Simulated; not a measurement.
## A computed series for Cd: pressure series

Consider Cd in the hcp (Mg type) structure (space group P6_3/mmc, No. 194).

```
Cd
1.0
    3.01606     0.00000     0.00000
   -1.50803     2.61198     0.00000
    0.00000     0.00000     5.81912
Cd
2
Direct
  0.66667   0.33333   0.75000
  0.33333   0.66667   0.25000
```

Cell and atoms are relaxed at each pressure.

Calculations: PBE (PAW, scalar-relativistic without spin-orbit coupling), 18×18×8 k-mesh.

The cell's shape is not converged with the k-mesh: at zero pressure, c is 5.819 Å on this mesh and 5.933 Å on a 12×12×6 one, while the volume changes by under 1%. The uneven steps in c/a and in the shortest distance, such as the latter's rise between 0.9 and 2.1 GPa, may therefore come from the mesh; only their overall fall under pressure should be read from the table.

Notes on the quantities. enthalpy: H = E + PV relative to the base's energy.

```csv
variant,enthalpy,density,shortest interatomic distance,c/a ratio
base,–,8.14 g/cm³,3.016 Å,1.929
pressure −2 GPa,-0.29 eV/atom,7.64 g/cm³,3.046 Å,1.997
pressure −1 GPa,-0.15 eV/atom,7.92 g/cm³,3.029 Å,1.960
pressure 0.9 GPa,+0.13 eV/atom,8.33 g/cm³,3.010 Å,1.897
pressure 2.1 GPa,+0.29 eV/atom,8.57 g/cm³,3.015 Å,1.836
pressure 4.5 GPa,+0.61 eV/atom,8.92 g/cm³,2.986 Å,1.815
pressure 9 GPa,+1.18 eV/atom,9.45 g/cm³,2.942 Å,1.791
pressure 15 GPa,+1.90 eV/atom,…,2.925 Å,1.714
pressure 22.5 GPa,+2.74 eV/atom,10.64 g/cm³,2.895 Å,1.671
pressure 30 GPa,+3.55 eV/atom,11.11 g/cm³,2.859 Å,1.660
```

Fill in the withheld density from the trend.


- pressure 15 GPa, density: 10.05 g/cm³

Load acts through the strain it causes; cell and atoms are relaxed under it. Whether these cells are dynamically stable was not tested. Competing high-pressure phases were not computed.
